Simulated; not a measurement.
Base system: PbO (space group P4/nmm, No. 129; layered, stacked along the Cartesian z axis).

```
CELL_PARAMETERS angstrom
      4.03423     0.00000     0.00000
      0.00000     4.03423     0.00000
      0.00000     0.00000     4.99370
ATOMIC_POSITIONS crystal
  Pb 0.50000 0.00000 0.76226
  Pb 0.00000 0.50000 0.23774
  O  0.50000 0.50000 0.00000
  O  0.00000 0.00000 0.00000
```

Cartesian axes are those of the cell as printed.

The values are results of PBE-D3(BJ) (plane waves to 420 eV, PAW, no spin-orbit coupling), not measurements.

Perturbation: the cell is compressed by 1.20 % along x with no lateral relaxation; the atoms relax in the strained cell.

### Question
Predict the new largest internal atomic displacement and energy relative to the base.

### Answer
The largest internal atomic displacement comes out as 0.014 Å; the energy increases by 0.6 meV/atom.

Whether these cells are dynamically stable was not tested. The D3 term's C6 switches between coordination references near this geometry, which can add small steps to energies.

The program is an electronic-structure code.
